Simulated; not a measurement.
Worked calculations on one periodic cell of amorphous Al28O41F2: Al28O41F2, 71 atoms, volume 778.4 Å³, made by a melt-quench on the CHGNet potential and relaxed with DFT. O and F atoms were pushed apart under 1.9 Å during the dynamics, to hinder bonds among them. It is a model cell: composition and starting density were chosen by hand, and all elements were melted together. Cycles of charging were run to anneal it. These are PBE, scalar-relativistic without spin-orbit coupling (plane waves to 420 eV, PAW) values and carry that method's errors. Sampling: a 2×2×2 Γ-centred mesh; Fermi-Dirac width 0.02 eV; no spin polarisation. Its volume was held where the quench left it, its shape was held as a cube, and it stands at a mean pressure of -0.1 GPa with stress components up to 2.8 GPa; the relaxation ran on the zone centre alone. Its density went from a set 3.09 to 3.09 g/cm³. The cell is small and was quenched far faster than a real film, so it is one sample of the glass.

Count formal charges (Al +3, O -2, F -1). What does the count lead one to expect at the Fermi level, and what does the calculation give?

28 × (+3) + 41 × (-2) + 2 × (-1) = 0. The charges balance, so the anion-derived valence states can be full and a gap can open. On this mesh the highest filled and lowest empty level lie 3.39 eV apart; localised defect or tail levels set that (at the zone centre the more localised edge state sits most on one O atom with neighbours Al 1.71 Å, Al 1.72 Å), and the nearest spread-out levels lie 4.2 eV apart.

Four energies for a hole at PBE on the zone centre alone (charged cells in a uniform background, spin-polarised): neutral at the neutral geometry -40025.853 eV; charged at the neutral geometry -40030.866 eV; charged and relaxed -40031.165 eV; neutral at the charged geometry -40024.779 eV.

Find the two relaxation energies and their sum, the reorganisation energy.

On charging: -40030.866 − (-40031.165) = 0.299 eV. On discharging: -40024.779 − (-40025.853) = 1.074 eV. The sum is 1.373 eV. The carrier's level spreads over 3 of the 71 atoms' worth, so it counts as localised, most on one O atom with neighbours Al 1.71 Å, Al 1.72 Å (neutral geometry). The values are uncorrected: the image energy of a point charge in this cell, 2.84 × 14.40 / (2 × 9.2) = 2.2 eV before screening, is screened by electrons alone at the fixed geometry and by ions too after relaxing, and the carrier can be spread before it relaxes, so each term can be off by up to that value times 1/ε∞, some tenths of an eV. PBE's self-interaction favours spread-out carriers, so a hybrid can localise more.
